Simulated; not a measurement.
**Cd(GaTe2)2: strain along the normal**

Cd(GaTe2)2 (I-4, 31.381 Å³/atom and stress up to 0.01 GPa in the relaxed cell, c along z) under an equal strain ε in the (001) plane with the normal axis free, as in a coherent film. PBEsol in a plane-wave DFT program (PAW, default set), 420 eV, 8×8×8 Γ-centred mesh, Fermi-Dirac smearing 0.05 eV; ions are relaxed, or left where forces stay under 0.02 eV/Å, within the symmetry of each cell.

Here s stands for strain and y for normal strain.

| strain (%) | normal strain (%) |
|---|---|
| -3.00 | ? |
| -1.50 | 1.59 |
| -0.75 | 0.81 |
| 0.00 | 0.00 |
| 0.75 | -0.80 |
| 1.50 | -1.62 |

Taking a straight line for y over the 5 complete rows: Means: s 0, y -0.004. About the means, the sum of products is -6.0225 and the sum of squares of s is 5.6250; the slope is their ratio. Least squares gives y = -0.004 - 1.0707·s. Residuals (row less fit): -0.012, 0.011, 0.004, 0.007, -0.010; standard error 0.012 (degrees of freedom: 3). The slope, -1.071 ± 0.005, is the elastic response of the normal axis, −2C13/C33.

Question: Predict the withheld y at s = -3.00 from the fit, and compare with the calculation.

Answer: y = -0.004 - 1.0707 × (-3.00) = 3.208%. The calculation gives 3.11%, 0.098% below the prediction (2.1 % of the range of y in the table). The row lies outside the fitted rows, so this is an extrapolation. From the scatter of the fitted rows alone, a prediction at this place has a standard error of 0.020%, so the miss is 4.9 times that.

A polynomial of degree 2 through the 7 other runs of the series gives 3.12 there, so most of the miss is curvature that the fit leaves out. The start is a measured cell from the literature; how it stands against other phases or cation orders wasn't checked. Spin-orbit coupling is left out, which can shift these values for the heavy elements here. Rows are the converged runs of the series near zero and its far end; series whose fitted rows scatter by over a few per cent of the range, as at a crossing or softening among them, aren't shown in this form, nor equations of state whose B0' disagrees with the runs' pressures. Most that stay on the fit to the last digits aren't either.
